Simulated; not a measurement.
The (0001) surface of hcp Mg in its 1x1 cell, outermost plane spacing 2.59 Å in the ideal cut

Computed with PBE (plane waves to 420 eV, PAW).

Set-up: 7 atoms, 15.5 Å thick at the start; mesh 13x13x1; 0.1 eV smearing; dipole correction on; all atoms relaxed; symmetry of the start imposed; no spin, no spin-orbit, no U.

```yaml
surface energy (mean of both faces): 0.52 J/m²
work_function_of_the_top_face: 3.68 eV
energy_released_by_relaxation: 0.004 eV
cost: around 26 core-seconds (rough)
```
